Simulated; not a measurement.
A 16-atom cell of (Zn,Cd)S started in the zinc blende structure, site fractions Zn 0.625, Cd 0.375, short-range order -0.07 among the nearest mixed sites of the first mixed sublattice (0 is random, a negative value favours unlike neighbours), space group R3m at the end, an ordered arrangement that its symmetry holds. The mixed sublattice has 8 sites.

The mixing enthalpy is taken against the end members in the zinc blende type (which need not be the stable form of CdS), relaxed in the same cell and mesh.

Methods: PBE (plane waves to 420 eV, PAW); HSE06 (plane waves to 420 eV, PAW). Geometries and values that name no level are of the first. Scalar-relativistic, without spin–orbit coupling; PBE gaps are too small against experiment. Its k-point mesh 4×4×4, Fermi–Dirac width 0.01 eV. HSE06 ran on meshes of its own (3×3×3); its edges and gaps are taken over the mesh and over extra points off it, mostly where PBE has its edges.

```tsv
cell	energy at zero smearing (eV)	PBE gap (eV)
ZnS	-33781.873	2.009
CdS	-73262.628	1.044
Cd3Zn5S8	-48586.715	1.437
```

**Question.** Work out the mixing enthalpy per mixed site and the interaction parameter Ω of a regular solution, and the gap bowing b.

**Answer.** With x = 3/8 of the second end member, ΔH = [-48586.715 − 5/8 × (-33781.873) − 3/8 × (-73262.628)] / 8 = 55.1 meV against the separate end members. Ω = ΔH / x(1 − x) = 235 meV. b = [5/8 × 2.009 + 3/8 × 1.044 − 1.437] / x(1 − x) = 0.90 eV, from this one cell.
